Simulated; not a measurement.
Consider Li₂O₂ (space group P6_3/mmc, No. 194; a = 3.123 Å, c = 7.565 Å; with O–O pairs, as in a peroxide).

Levels (PAW): PBEsol (420 eV, spin-orbit coupling left out); r2SCAN (500 eV, no spin-orbit coupling).

Its gap is 2.20 eV with PBEsol and 2.90 eV with r2SCAN.

It is then changed as follows: cell and atoms relaxed at a pressure of 5 GPa.

With PBEsol the gap becomes 2.28 eV.

Task: If the r2SCAN correction stayed the same, what would the r2SCAN gap be, and what does the r2SCAN run give?

Result: A rigid correction of +0.70 eV gives 2.98 eV. The r2SCAN run gives 2.99 eV, so the two effects roughly add.

Single points use the geometry relaxed with PBEsol. Load acts through the strain it causes; cell and atoms are relaxed under it. No phonon test of stability was made. Competing high-pressure phases were not computed.
